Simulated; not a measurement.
**B under a change: strain tensor (xx, yy, zz, yz, xz, xy) = (+1.41, +1.71, +0.23, +1.15, −2.08, +0.21) %**

The reference is a hypothetical metallic form of B at zero pressure, not the icosahedral, semiconducting boron found in nature (space group Cmce, No. 64; a = 2.925 Å, b = 5.306 Å, c = 3.249 Å). Axes: x, y, z lie along a, b, c of the conventional cell.

The change: strain tensor (xx, yy, zz, yz, xz, xy) = (+1.41, +1.71, +0.23, +1.15, −2.08, +0.21) %; the atoms relax in the strained cell.

All numbers come from DFT with PBEsol, PAW potentials and a 420 eV plane-wave cutoff, no spin-orbit coupling. Settings: 13×13×10 k-points, 0.05 eV Fermi–Dirac smearing.

| quantity | base | changed | shift |
|---|---|---|---|
| space group | Cmce (No. 64) | P-1 (No. 2) | – |
| energy relative to the base (free energy F) | 0 meV/atom | +21 meV/atom | +21 meV/atom |
| pressure | 0.0 GPa | -7.9 GPa | -7.9 GPa |
| band gap | zero | zero | – |
| largest internal atomic displacement | – | 0.005 Å | – |
| stress (xx, yy, zz, yz, xz, xy; compression positive) (rough) | – | (-8.5, -12.9, -2.5, -5.5, 13.7, -1.0) GPa | – |

For a metal this mesh is rough: anisotropic stresses are uncertain by several tenths of a GPa, and small strain energies follow. Relaxations can't break the symmetry they start with, and stability was not tested.
